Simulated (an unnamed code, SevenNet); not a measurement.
For antifluorite Rb₂S, the machine-learned potential SevenNet-0 (trained on PBE and PBE+U data) gives:

| Quantity | Result |
|---|---|
| lattice parameter a | 7.838 Å |
| bulk modulus | 15.3 GPa |

Question: What does r²SCAN (plane waves, PAW; the unnamed code) give for the same quantities?

Answer: 
- lattice constant a: 7.770 Å (shrinks by 0.9 %)
- bulk modulus: 17.5 GPa (grows by 14 %)

Changes are worked out from the printed values.

Unless a cell is named, each level is at its own relaxed cell (SevenNet-0 40.13, r²SCAN 39.09 Å³/atom).

The unnamed code's density-functional and Hartree–Fock values are scalar-relativistic unless marked +SOC, with PAW data made under PBE.
